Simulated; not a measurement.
The reference is SnS in the GeS type structure (space group Pnma, No. 62; a = 11.184 Å, b = 3.957 Å, c = 4.441 Å; layered, stacked along the Cartesian x axis).

One thing is altered: a hydrostatic pressure of 4.5 GPa.

Level of theory: r2SCAN+rVV10/PAW, no spin-orbit coupling.

Base, band edges from the VBM (valence, conduction): R -1.71, 2.84; S -1.31, 1.85; T -1.51, 3.00; Y -1.13, 1.51; U -0.02, 1.72; X -0.69, 2.76; Z -0.03, 1.74; Γ -0.49, 1.23 eV.

Task: Give the band edges at the high-symmetry points of the new zone, measured from its valence-band maximum.

Result: 
```
point  valence edge (eV)  conduction edge (eV)
-----  -----------------  --------------------
Γ                  -1.08                  0.45
X                  -1.19                  2.50
S                  -1.53                  1.54
Y                  -1.28                  0.94
Z                  -0.25                  1.35
U                  -0.13                  1.14
R                  -2.37                  2.33
T                  -2.25                  2.61
```

The gap is 0.45 eV, indirect, Γ–Z (83 % along) → Γ.

Load acts through the strain it causes; cell and atoms are relaxed under it. No phonon test of stability was made.
